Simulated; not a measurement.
**Mg2Sn, element substitutions**

Consider Mg2Sn (space group Fm-3m, No. 225).

```xyz
3
Lattice="0.0000 3.3730 3.3730 3.3730 0.0000 3.3730 3.3730 3.3730 0.0000" Properties=species:S:1:pos:R:3 pbc="T T T"
Sn     0.0000     0.0000     0.0000
Mg     1.6865     1.6865     1.6865
Mg     5.0595     5.0595     5.0595
```

Each row replaces one element on all its sites; cell and atoms are relaxed.

The values are results of PBEsol, PAW, 420 eV (scalar-relativistic without spin-orbit coupling), not measurements.

| variant | band gap | volume per atom |
|---|---|---|
| base | zero | 25.58 Å³ |
| Sn → Cd | zero | … |
| Mg → V | zero | 18.74 Å³ |
| Sn → Ge | 0.08 eV | 21.48 Å³ |

What belongs in the blanks?


- Sn → Cd, volume per atom: 24.75 Å³

Stability against distortions was not tested. As relaxed here, Mg2Cd and V2Sn are hypothetical phases, not in the database extracts checked. Starting moments died away, wholly or in part, for Mg → V; another magnetic solution may exist. All final runs are without spin polarisation. Mg2Sn and Mg2Ge are semiconductors in reality: the zero gap of Mg2Sn is the functional's error, and the gap of Mg2Ge is too small for the same reason.
